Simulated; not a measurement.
Consider PtSe2 in the CdI2 type structure (space group P-3m1, No. 164; a = 3.772 Å, c = 4.821 Å; layered; relaxed with 0.1 eV smearing). Axes: x lies along a and z along c of the hexagonal cell.

Computed with Kohn–Sham DFT with the PBE-D3(BJ) functional, run with PAW and 420 eV plane waves, no spin-orbit coupling.

Before the change:

The pressure comes out as 0.0 GPa and the band gap is zero. The shortest interatomic distance is 252.6 pm.

One thing is altered: the cell is stretched by 0.50 % along z with no lateral relaxation, atoms relaxed at fixed cell.

Predict the new energy relative to the base.

The energy is nearly the same.

What happens to the pressure?

The pressure (mean of the normal stresses, compression positive) goes from zero to -0.2 GPa.

What does the calculation give for the band gap after the change?

The band gap stays zero.

Estimate the effect on the shortest interatomic distance.

The shortest interatomic distance hardly moves (252.6 pm against 252.7 pm).

The stretched cell carries an imposed strain; the base cell is relaxed. Stability against distortions was not tested. All final runs are without spin polarisation. Bulk PtSe2 is a semimetal, in line with the zero gap found here.
